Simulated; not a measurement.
A periodic model of amorphous C36B24:

```
CELL_PARAMETERS angstrom
      8.11468     0.00000     0.00000
      0.00000     8.11468     0.00000
      0.00000     0.00000     8.11468
ATOMIC_POSITIONS crystal
  C  0.40408 0.10288 0.16322
  C  0.82271 0.22526 0.15098
  C  0.03279 0.10828 0.38152
  C  0.66267 0.36328 0.46188
  C  0.86538 0.27434 0.85511
  C  0.13680 0.67655 0.60479
  C  0.83410 0.26228 0.68611
  C  0.22808 0.05811 0.63645
  C  0.58668 0.48510 0.17035
  C  0.66296 0.18079 0.45874
  C  0.87656 0.54153 0.02769
  C  0.57139 0.07201 0.14473
  C  0.34282 0.12808 0.99380
  C  0.62713 0.08010 0.96764
  C  0.63553 0.90097 0.87318
  C  0.48992 0.12727 0.48813
  C  0.46827 0.12709 0.86975
  C  0.34874 0.91874 0.65027
  C  0.78155 0.18635 0.97741
  C  0.96784 0.92380 0.78870
  C  0.27416 0.44752 0.07650
  C  0.18477 0.09420 0.45477
  C  0.94884 0.45588 0.44248
  C  0.15587 0.34720 0.97917
  C  0.18114 0.18271 0.93467
  C  0.35797 0.52356 0.41072
  C  0.61697 0.80315 0.44356
  C  0.77713 0.11445 0.61416
  C  0.52952 0.56745 0.85594
  C  0.79993 0.61782 0.67397
  C  0.55467 0.66454 0.13738
  C  0.03744 0.42355 0.30011
  C  0.28515 0.68405 0.32691
  C  0.92797 0.73790 0.34784
  C  0.79623 0.86022 0.39336
  C  0.47949 0.60439 0.69669
  B  0.78561 0.96574 0.75650
  B  0.11969 0.74164 0.41683
  B  0.63076 0.67938 0.59614
  B  0.95267 0.62400 0.53344
  B  0.48324 0.92796 0.51108
  B  0.76735 0.59825 0.86648
  B  0.44552 0.51180 0.02050
  B  0.01193 0.76419 0.71608
  B  0.70770 0.11861 0.26809
  B  0.35037 0.11777 0.35449
  B  0.99113 0.23972 0.24336
  B  0.75319 0.41135 0.11285
  B  0.97864 0.40428 0.94385
  B  0.52951 0.45071 0.35092
  B  0.61439 0.73201 0.97144
  B  0.31336 0.58701 0.59318
  B  0.46042 0.93122 0.79598
  B  0.80565 0.42324 0.57708
  B  0.47355 0.73016 0.30084
  B  0.10393 0.05956 0.79302
  B  0.41513 0.12605 0.67323
  B  0.86079 0.03282 0.44721
  B  0.22065 0.49592 0.25494
  B  0.93798 0.59255 0.20873
```

The numbers are results of PBE, scalar-relativistic without spin-orbit coupling (plane waves to 420 eV, PAW), not measurements. Neutral PBE cell, which sets pressure and energy at the relaxed geometry: sampling: a 2×2×2 Γ-centred mesh; Fermi-Dirac width 0.05 eV; no spin polarisation.

A CHGNet melt-quench gave the starting glass, which DFT then relaxed. The hot cell started wider than the set density and was brought back towards it in steps. It is the lowest in DFT energy of 2 quenches. It is a model cell: composition and starting density were chosen by hand, and all elements were melted together. No dispersion term was used. Its density started from a set value of 2.15 and ended at 2.15 g/cm³. Cooling (nominally 820 K/ps over its main leg) ran many orders faster than in experiment, which tends to leave more defects and strain. A cell of this size samples the disorder only roughly. The volume was held where the preparation left it.

Q: Give the pressure and the spacing of the highest filled and lowest empty levels.

A: 
| Quantity | Result |
|---|---|
| Pressure on a 2×2×2 Γ-centred mesh | -3.82 GPa |
| Largest force and stress component on that mesh (the relaxation ran on one k-point at (1/4, 1/4, 1/4)) | 0.24 eV/Å and 7.8 GPa |
| Gap on a 2×2×2 Γ-centred mesh (PBE) | within the smearing (under twice its width) |

Q: At PBE and the zone centre, how localised are the states just below and above the Fermi level (participation number: the atoms over which a state spreads)?

A: The highest filled state is spread over 35.3 atoms' worth, largest on C20, with weights by element (charge in smoothed Voronoi cells) C 0.62, B 0.38. The lowest empty state is spread over 20.1 atoms' worth, largest on C4, with weights by element (charge in smoothed Voronoi cells) C 0.71, B 0.29.

The levels at the Fermi energy are partly filled. A closed spacing in one fast-quenched cell at PBE doesn't show the material to be a metal.

Cut-offs for bonds: C-C 1.80 Å, C-B 1.92 Å, B-B 2.02 Å.

A PBE run started with 1 μB on atoms that lack a bond or may hold spare charge lost its moments; other starts weren't tried. That run used only the k-point at (1/4, 1/4, 1/4), where the levels are 0.57 eV apart, so it doesn't rule out moments on a denser mesh.
